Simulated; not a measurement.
A periodic model of amorphous carbon (C$_{96}$):

```
CELL_PARAMETERS angstrom
     10.63822     0.04113    -0.09032
      0.04070     9.56328     0.28494
     -0.09064     0.28507     9.95669
ATOMIC_POSITIONS crystal
  C  0.42599 0.02716 0.07055
  C  0.74449 0.88350 0.05042
  C  0.67942 0.87549 0.53910
  C  0.37704 0.68318 0.59895
  C  0.50101 0.76354 0.81102
  C  0.31307 0.67928 0.22609
  C  0.06449 0.88981 0.72274
  C  0.65098 0.25992 0.86486
  C  0.78335 0.46746 0.85056
  C  0.96982 0.44126 0.03773
  C  0.24623 0.72605 0.60394
  C  0.40471 0.94520 0.18820
  C  0.99610 0.94436 0.82564
  C  0.73000 0.82820 0.18800
  C  0.48966 0.83420 0.25123
  C  0.47642 0.27244 0.03292
  C  0.61635 0.40505 0.44636
  C  0.92983 0.18399 0.07264
  C  0.78345 0.29353 0.23035
  C  0.91581 0.65028 0.16398
  C  0.67765 0.02488 0.72232
  C  0.10314 0.13622 0.32116
  C  0.40537 0.76826 0.71599
  C  0.84735 0.64628 0.50812
  C  0.19535 0.93056 0.73198
  C  0.39081 0.11346 0.60008
  C  0.13438 0.55641 0.14197
  C  0.64942 0.16874 0.75884
  C  0.84349 0.95619 0.98882
  C  0.96954 0.30921 0.55955
  C  0.53014 0.11331 0.56708
  C  0.66280 0.41311 0.82147
  C  0.94065 0.30224 0.98843
  C  0.47623 0.58269 0.38409
  C  0.88545 0.40151 0.77309
  C  0.54462 0.46719 0.33448
  C  0.62764 0.84704 0.27973
  C  0.27102 0.93402 0.23242
  C  0.54075 0.85821 0.91225
  C  0.21368 0.35043 0.04914
  C  0.05726 0.23774 0.78729
  C  0.27818 0.82823 0.70126
  C  0.89172 0.20943 0.20677
  C  0.43338 0.70275 0.28725
  C  0.81952 0.34669 0.36024
  C  0.82415 0.73114 0.24766
  C  0.61559 0.99263 0.59732
  C  0.65353 0.80626 0.97054
  C  0.98260 0.19892 0.31832
  C  0.57098 0.51611 0.76915
  C  0.89237 0.75649 0.60153
  C  0.11989 0.73009 0.55015
  C  0.52301 0.49516 0.63333
  C  0.17490 0.15670 0.62361
  C  0.10628 0.73900 0.28893
  C  0.04546 0.03921 0.92309
  C  0.14834 0.14736 0.87471
  C  0.22338 0.08472 0.75510
  C  0.79388 0.72128 0.38612
  C  0.31866 0.42560 0.12519
  C  0.89404 0.40931 0.63191
  C  0.56372 0.37096 0.57830
  C  0.96375 0.30784 0.84726
  C  0.93684 0.29181 0.41821
  C  0.44436 0.37652 0.12548
  C  0.66438 0.32703 0.15130
  C  0.86661 0.92863 0.85036
  C  0.88580 0.56235 0.05032
  C  0.42136 0.08976 0.86728
  C  0.22657 0.79934 0.23674
  C  0.82348 0.50702 0.53940
  C  0.60953 0.26606 0.01738
  C  0.09197 0.72341 0.41884
  C  0.78930 0.84555 0.62993
  C  0.58515 0.64473 0.82712
  C  0.36368 0.10111 0.73670
  C  0.09901 0.44230 0.06938
  C  0.74780 0.42526 0.44251
  C  0.68547 0.81325 0.41003
  C  0.67971 0.66862 0.92753
  C  0.04520 0.64579 0.19655
  C  0.26632 0.55405 0.17541
  C  0.02056 0.78839 0.63282
  C  0.78627 0.57533 0.94744
  C  0.26811 0.14236 0.52648
  C  0.58702 0.23039 0.63158
  C  0.37506 0.17236 0.98635
  C  0.78004 0.92988 0.74328
  C  0.48017 0.98487 0.94632
  C  0.55892 0.40736 0.20310
  C  0.20596 0.05224 0.28416
  C  0.46197 0.59375 0.53145
  C  0.23823 0.22896 0.97943
  C  0.06274 0.23258 0.64380
  C  0.95258 0.05024 0.01962
  C  0.21946 0.13008 0.39600
```

Level of theory: PBE, scalar-relativistic without spin-orbit coupling (plane waves to 420 eV, PAW). Neutral PBE cell, which sets pressure and energy: sampling: a 2×2×2 Γ-centred mesh; Fermi-Dirac width 0.01 eV; collinear spin, started from moments on atoms.

It comes from a melt-quench run on a machine-learned potential (CHGNet), relaxed afterwards by DFT. The hot cell started wider than the set density and was brought back towards it in steps. It is the lowest in DFT energy of 2 quenches. It is a model cell: composition and starting density were chosen by hand, and all elements were melted together. No dispersion term was used. A short ab initio anneal came between quench and relaxation. Its density started from a set value of 1.89 and ended at 1.89 g/cm³. The simulated quench (nominally 410 K/ps over its main leg) is rapid and tends to freeze in more defects than a deposited or slowly cooled glass has. A cell of this size samples the disorder only roughly. The volume was held where the preparation left it and the shape relaxed.

Give the pressure, the energy against reference phases and the spacing of the highest filled and lowest empty levels.


- Pressure on a 2×2×2 Γ-centred mesh: -38.6 kbar
- Largest force and stress component on that mesh (the relaxation ran on one k-point at (1/4, 1/4, 1/4)): 0.22 eV/Å and 3.9 GPa
- Energy relative to graphite (lowest mix at this level among the phases computed, not always the ambient ones): 0.634 eV/atom
- Gap on a 2×2×2 Γ-centred mesh (PBE): within the smearing (under twice its width)
- Net moment on that mesh: 0.00 μB (a run at the zone centre alone keeps 1.97 μB)

In the spin-polarised PBE run at the zone centre alone, how localised are the states just below and above the Fermi level (participation number: the atoms over which a state spreads)?

The highest filled state is spread over 30.2 atoms' worth, largest on C73, with weights by element (charge in smoothed Voronoi cells) C 1.00. The lowest empty state is spread over 31.5 atoms' worth, largest on C79, with weights by element (charge in smoothed Voronoi cells) C 1.00.

The levels at the Fermi energy are partly filled. A closed spacing in one fast-quenched cell at PBE doesn't show the material to be a metal.

Cut-offs for bonds: C-C 1.76 Å.

A PBE run started with 1 μB on atoms that lack a bond or may hold spare charge kept moments at one k-point and lay lower, so the cell was relaxed again with them. On the 2×2×2 mesh they vanished, so the moment depends on the sampling.
